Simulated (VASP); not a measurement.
# Si: energy against volume

Si (diamond, Fd-3m, 20.119 Å³/atom and stress up to 0.01 GPa in the relaxed cell, cube axes along x, y and z) under an equal strain ε along all three axes. r2SCAN in VASP (plane waves, PAW), 480 eV, 10×10×10 Γ-centred mesh, Gaussian smearing 0.05 eV; ions are relaxed, or left where forces stay under 0.02 eV/Å, within the symmetry of each cell.

Here V stands for volume and E for E less E0.

| volume (Å³/atom) | E less E0 (meV/atom) | pressure (GPa) |
|---|---|---|
| 18.936 | 23.58 | 6.72 |
| 19.227 | 13.07 | 4.88 |
| 19.522 | 5.73 | 3.15 |
| 19.819 | 1.42 | 1.52 |
| 20.119 | 0.00 | 0.01 |
| 20.423 | 1.34 | -1.41 |
| 20.729 | 5.30 | -2.72 |
| 21.038 | 11.76 | -3.95 |
| 21.351 | 20.59 | -5.10 |
| 21.985 | ? | ? |

The 9 complete rows are fitted with the third-order Birch-Murnaghan form, a cubic in V^(-2/3), E against V. With u = V^(-2/3) - 0.135, the rows have u = 0.005758, 0.004335, 0.002927, 0.001546, 0.000185, -0.001160, -0.002480, -0.003781, -0.005066. Least squares gives E = 0.028 - 263.8·u + 752539·u² + 632372·u³. Residuals (row less fit): 0.000, -0.008, 0.011, -0.001, -0.005, -0.006, -0.001, 0.010, -0.006; standard error 0.009 (degrees of freedom: 5). Its minimum lies at u = 0.000175, so V0 = (0.135175)^(-3/2) = 20.12. There d²E/du² = 1506000 and d³E/du³ = 3794000, so B0 = (4/9) × 20.12^(-7/3) × 1506000 × 0.160218 = 97.4 GPa (the last factor turns the table's units into GPa).

Question: Estimate the missing E (V = 21.985); what did the run itself give?

Answer: u = -0.007577, so E = 0.028 - 263.8 × (-0.007577) + 752539 × (-0.007577)² + 632372 × (-0.007577)³ = 44.956 meV/atom. The calculation gives 44.91 meV/atom, 0.046 meV/atom below the prediction (0.1 % of the range of E in the table). The row lies outside the fitted rows, so this is an extrapolation. From the scatter of the fitted rows alone, a prediction at this place has a standard error of 0.035 meV/atom, so the miss is 1.3 times that.

Other structures, which can take over under pressure, weren't tried. The same form fitted to the pressure column gives B0' = 4.2. Rows are the converged runs of the series near zero and its far end; series whose fitted rows scatter by over a few per cent of the range, as at a crossing or softening among them, aren't shown in this form.
